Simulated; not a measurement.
The parent structure is SnSe₂ in the CdI2 type structure (space group P-3m1, No. 164; a = 3.794 Å, c = 5.742 Å, as relaxed with PBEsol-D3(BJ), which makes c clearly shorter than measured; layered, stacked along the Cartesian z axis). Axes: x lies along a and z along c of the hexagonal cell.

One thing is altered: the cell is stretched by 1.23 % along y with no lateral relaxation, atoms relaxed at fixed cell.

Levels (PAW, earlier PAW set): PBEsol-D3(BJ) (420 eV, without spin-orbit coupling); r2SCAN (500 eV, without spin-orbit coupling); PBEsol+SOC (420 eV, with spin-orbit coupling).

One geometry, relaxed with PBEsol-D3(BJ), under each level:

| level | band gap |
|---|---|
| PBEsol-D3(BJ) | zero |
| r2SCAN | ___ |
| PBEsol+SOC | zero |

Problem. Give the withheld r2SCAN results.

Solution. 
- r2SCAN, band gap: 0.35 eV

Single points use the geometry relaxed with PBEsol-D3(BJ). A case with no gap was solved on a k-mesh chosen for an insulator, which is coarse for it. The spin-orbit shifts are approximate. The cells carry an imposed strain or load. No phonon test of stability was made. The runs without spin-orbit coupling are not spin-polarised. Gaps under 0.05 eV, about the width of the smearing, are given as zero. Real SnSe2 is a semiconductor: the zero gaps are a miss of these levels on this short-c cell, and the gap changes with both the level of theory and the layer spacing.
